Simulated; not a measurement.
Wurtzite ZnTe (metastable phase) was calculated with PBE-D4 (plane waves, PAW).

Run with plane-wave cutoff 520 eV, 12×12×6 k mesh (along the axes of the cell as run), Fermi–Dirac smearing 0.01 eV, scalar-relativistic PAW data made under PBE.

Shape and atoms are relaxed at each volume.

The direct gap at Γ against volume; x = 100 ln(V/28.194 Å³). One gap is withheld.

```csv
V (Å³/atom),x,gap (eV)
27.066,-4.08,?
27.630,-2.02,1.408
28.194,0.00,1.312
28.758,1.98,1.220
29.322,3.92,1.131
```

**Question.** Fit a straight line to the rows shown, give the volume deformation potential and predict the withheld gap.

**Answer.** Means of the 4 rows: x̄ = 0.970, ȳ = 1.2677 eV. Σ(x − x̄)(y − ȳ) = -0.9139 and Σ(x − x̄)² = 19.604, so the slope is -0.0466 eV per unit of x, and dE_g/d ln V = -4.7 eV. At x = -4.08: 1.2677 + (-0.0466) × (-4.08 − (0.970)) = 1.503 eV. The run gives 1.507 eV, 0.004 eV above the line.

Spin–orbit coupling is not included; with these elements it can move the gap by several tenths of an eV or more.

Note: the bulk modulus comes from volumes at which shape and atoms were relaxed.

The program is an electronic-structure code.
